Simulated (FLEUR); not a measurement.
FLEUR run on CsI (P1, 2 atoms in the cell): self-consistent single point.

Computed with LDA (Perdew-Zunger), all-electron FLAPW (FLEUR), scalar-relativistic valence in FLEUR.

```xyz
2
Lattice="4.6652 0.0000 0.0000 0.0000 4.6652 0.0000 0.0000 0.0000 4.6652" Properties=species:S:1:pos:R:3 pbc="T T T"
Cs    -0.0101    -0.0171    -0.0014
I      2.3427     2.3497     2.3340
```

Reference input (self-consistent single point, DFT, PBE, all-electron FLAPW (FLEUR), scalar-relativistic valence): Kmax = 3.8 1/bohr; GmaxXC = 15.2 1/bohr; xcFunctional = pbe; jspins = 1; l_soc = F; mode = hist; fermiSmearingEnergy = 0.00183747 Htr; mesh (inpgen div1-3) = 5 5 5; inpgen gamma flag = false; Gmax = 15.2 1/bohr; numbands = 0; maxIterBroyd = 15. This run's input differs from it in these lines:

```diff
@@ -14,2 +14,3 @@
 &comp jspins=1 /
+&exco xctyp='pz' /
 &kpt div1=5 div2=5 div3=5 /
@@ -26,3 +27,3 @@
       <coreElectrons ctail="T" frcor="F" kcrel="0" coretail_lmax="0"/>
-      <xcFunctional name="pbe" relativisticCorrections="F"/>
+      <xcFunctional name="pz" relativisticCorrections="F"/>
       <magnetism jspins="1"/>
```

Log, with long lists cut:

```
 Iteration:     1   Distance:       2.77695289 me/bohr^3
 Iteration:     2   Distance:       2.55520388 me/bohr^3
 Iteration:     3   Distance:       1.37135032 me/bohr^3
 Iteration:     4   Distance:       0.60268509 me/bohr^3
 Iteration:     5   Distance:       0.43127428 me/bohr^3
   [... 6 lines left out ...]
 Iteration:    12   Distance:       0.00006459 me/bohr^3
 Iteration:    13   Distance:       0.00004261 me/bohr^3
 Iteration:    14   Distance:       0.00001311 me/bohr^3
 Iteration:    15   Distance:       0.00000214 me/bohr^3
 Reset of history
 Run finished successfully
 Stop message:
   Structural relaxation: new displacements generated

[file out, last iteration]
             iter=     16
[...]
          total density-effective poten   -2.4937064183E+04
          total charge density-energy d   -3.6243806809E+02
 Updated energy parameters for spin:           1
[...]
 fermi energy and band-weighting factors:

[...]
FERMIE:
          first approx. to ef    (T=0)  :   0.084089 htr   (energy of the highest occ. eigenvalue)
          number of occ. states  (T=0)  :        819
          first approx. to seigv (T=0)  : -17.493674 htr
          sum of weights of occ. states :  13.000000
          sum of semicore charge        :   0.000000 e
FERHIS:  Fermi-Energy by histogram:
          bandgap                     :   0.124768 htr
   [... lines left out ...]
          charge neutrality (T=0)     :   0.000000    (zero if the highest occ. eigenvalue is "entirely" occupied)
 Direct bandgap for spin            1 :   0.12681989207688882       Htr
 ---->    free energy=                    -14897.6073135288 htr
   [... lines left out ...]
      extrapolation for T->0
 ---->    total electron energy=          -14897.6073135288 htr
 ***** TOTAL FORCES ON ATOMS *****
 TOTAL FORCE FOR ATOM TYPE=  1  X= -0.019   Y= -0.032   Z= -0.003
                       FX_TOT= 0.000122 FY_TOT= 0.000206 FZ_TOT= 0.000017
 TOTAL FORCE FOR ATOM TYPE=  2  X= -4.389   Y= -4.376   Z= -4.405
                       FX_TOT=-0.000122 FY_TOT=-0.000206 FZ_TOT=-0.000017
```

The run converged in 15 iterations. FLEUR gives forces in its relaxation mode, with a further iteration, so its stop message speaks of a relaxation. Against the reference run the largest force goes from 0.021 to 0.012 eV/Å and the gap on the mesh goes from 3.753 to 3.395 eV.

The starting cell comes from a database of computed structures (which also holds hypothetical and non-ambient phases and stackings), without a prior relaxation at this level. Its atoms were displaced at random from the sites of space group no. 221. Spin-orbit coupling is off. Values depend on the basis (sphere radii, cutoffs, local orbitals), which need not be converged.

Cost on one core of a shared machine: roughly 6 min.
